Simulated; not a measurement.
Input and output of a self-consistent single point for CaPb (P4mm, 2 atoms in the cell) (unnamed code).

Method of the run: PBEsol, default PAW files made with PBE (plane waves; the unnamed code).

```
CaPb
1.0
    3.58447     0.00000     0.00000
    0.00000     3.58447     0.00000
    0.00000     0.00000     4.65065
Ca Pb
1 1
Direct
  0.00000   0.00000   0.01075
  0.50000   0.50000   0.50000
```

Reference input (self-consistent single point, DFT, PBEsol, plane waves, default PAW files made with PBE): basis.ecutwfc = 420 eV; kpoints.mp_grid.grid = 9 9 7; hamiltonian.xc = pbesol; hamiltonian.pseudopotentials = {kind: paw} (the program's default PAW files); scf.occupations.method = gaussian; scf.occupations.width = 0.1 eV. This run's input differs from it in these lines:

Unnamed-code input:
```diff
@@ -12,3 +12,3 @@
   mp_grid:
-    grid: [9, 9, 7]
+    grid: [21, 21, 17]
 hamiltonian:
@@ -19,4 +19,3 @@
   occupations:
-    method: gaussian
-    width: 0.1
+    method: tetrahedron
 output:
```

The program printed (abridged):

```
SCF iter   1: F=—  HF=-13549.804772 eV  |F-HF|=—  |Δ(HF+E_count)|=         —  Δρ=2.72e-3  dr2=4.35e-3  ethr=1.77e-3  ⟨swp⟩=7.9  Hψ=62231  notcnv=0
all-band conjugate gradients solve this SCF's bands
preconditioner: auto → Kerker (q_TF=auto, 2.344 Å⁻¹)
SCF iter   2: F=—  HF=-13549.804473 eV  |F-HF|=—  |Δ(HF+E_count)|=   2.99e-4  Δρ=1.28e-3  dr2=9.72e-4  ethr=1.81e-5  ⟨swp⟩=3.4  Hψ=22927  notcnv=0  defer=67
SCF iter   3: F=—  HF=-13549.804187 eV  |F-HF|=—  |Δ(HF+E_count)|=   2.86e-4  Δρ=3.06e-4  dr2=8.42e-5  ethr=4.05e-6  ⟨swp⟩=2.4  Hψ=18518  notcnv=0  defer=67
   [... lines left out ...]
SCF iter   6: F=—  HF=-13549.804149 eV  |F-HF|=—  |Δ(HF+E_count)|=   4.27e-7  Δρ=1.11e-5  dr2=2.27e-7  ethr=6.45e-9  ⟨swp⟩=2.0  Hψ=13096  notcnv=0  defer=67
SCF iter   7: F=-13549.804149 eV  HF=-13549.804149 eV  |F-HF|=1.26e-8  |Δ(HF+E_count)|=   1.92e-7  Δρ=3.56e-6  dr2=1.83e-8  ethr=4.17e-10  ⟨swp⟩=4.5  Hψ=33185  notcnv=0
the band table was not solved further: it holds the bands as the self-consistency loop left them (on a frozen-density pass, as that pass's own solve left …
SCF 1 converged in 7 iterations: F = -13549.804149 eV  dr2 = 1.83e-8
Stability not checked (fill_not_monotonic)
Free energy (F): -13549.804149 eV
Internal energy: -13549.804149 eV  (E = F + TS)
E sigma→0 (E₀):  -13549.804149 eV
Entropy (-TS):   -0.000000 eV (-0.000 meV/atom)
Fermi energy:    9.152670 eV
--- Forces (eV/Å), atoms counted from 1 ---
  atom   1  Ca    -0.00000000     0.00000000    -0.14429973
  atom   2  Pb    -0.00000000     0.00000000     0.14431361
--- Stress (GPa, compression-positive) ---
       -1.357814       0.000000      -0.000000
        0.000000      -1.357814       0.000000
       -0.000000       0.000000      -1.985609
  P = ⅓ Tr σ = -1.5671 GPa (-15.671 kbar)
  The stress holds the Pulay correction. Without it, at fixed plane waves, as pw.x and ABINIT print it: P = -1.5768 GPa
```

The run converged in 7 iterations. Against the reference run the free energy is nearly the same (within 1 meV/atom), the pressure stays near -1.57 GPa while the zz stress (positive for compression) goes from -2.50 to -1.99 GPa and the largest force goes from 0.139 to 0.144 eV/Å. Mesh and occupation scheme changed together, so these shifts can't be put down to either alone. The program also warns that with tetrahedra and partly filled bands, as in this metal, forces and stress need not agree exactly with the energy's slope; a smearing scheme is the safer choice for them.

The starting cell comes from a database of computed structures (which also holds hypothetical and non-ambient phases and stackings), without a prior relaxation at this level. Its lattice was rescaled by up to half a per cent. One atom was moved a little off its site on purpose. The unnamed code's pressure includes its estimate of the finite-basis (Pulay) stress.

Cost on one core of a shared machine: roughly 60 s.
